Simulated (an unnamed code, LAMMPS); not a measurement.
Amorphous Si, 1000 atoms, melt quenched at 3 K/ps, density 0.99 of the crystal's. Cell 27.44 × 27.44 × 27.44 Å, Si1000, 1000 atoms. Prepared with LAMMPS with Tersoff's 1989 multicomponent potential (SiCGe.tersoff): melt at 4000 K, cooled from 2800 to 500 K at 3 K/ps at fixed volume, minimised. 

Basis: localised support functions (accuracy medium) on a full density matrix. k-points: zone centre alone; occupations: Fermi-Dirac, 0.030 eV; spin polarisation not allowed. No spin-orbit coupling.

The relaxation was stopped after a set number of steps, with force components up to 0.570 eV/Å left.

Problem. Predict the energy, gap and bonding from PBE, support functions at accuracy medium on the grid of 420 eV in the unnamed code.

Solution. 
- energy over the perfect crystal(s), per atom = 0.201 eV/atom
- electronic character of the cell = no gap resolved at this smearing
- coordination (neighbours within 2.814 Å) = 0.1 % 2-fold, 1.4 % 3-fold, 94.3 % 4-fold, 4.2 % 5-fold
- Si-Si bonds, mean ± spread = 2.393 ± 0.063 Å
- bond angles, mean ± spread = 108.9° ± 12.5°
- pressure = -0.71 GPa
